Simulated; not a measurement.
SnTe: pressure series

Start from SnTe in the rock salt structure (space group Fm-3m, No. 225).

```
SnTe
1.0
    0.00000     3.20463     3.20463
    3.20463     0.00000     3.20463
    3.20463     3.20463     0.00000
Te Sn
1 1
Direct
  0.00000   0.00000   0.00000
  0.50000   0.50000   0.50000
```

Cell and atoms are relaxed at each pressure.

Method: PBE (PAW, spin-orbit coupling left out), earlier PAW set.

Notes on the quantities. enthalpy: H = E + PV relative to the base's energy.

```
case               band gap  volume per atom       enthalpy
-----------------  --------  ---------------  -------------
base                0.05 eV         32.91 Å³              –
pressure −2 GPa     0.20 eV         34.81 Å³  -0.42 eV/atom
pressure −1 GPa     0.12 eV         33.79 Å³  -0.21 eV/atom
pressure 0.9 GPa       zero         32.23 Å³  +0.18 eV/atom
pressure 15 GPa        zero         26.28 Å³  +2.71 eV/atom
pressure 22.5 GPa      zero         24.56 Å³  +3.90 eV/atom
pressure 30 GPa        zero         23.26 Å³  +5.02 eV/atom
```

With Te present, leaving out spin-orbit coupling can change the band edges. Load acts through the strain it causes; cell and atoms are relaxed under it. Stability against distortions was not tested. Competing high-pressure phases were not computed. All final runs are without spin polarisation. A zero or small gap of SnTe can be the functional's error rather than a property of the material.
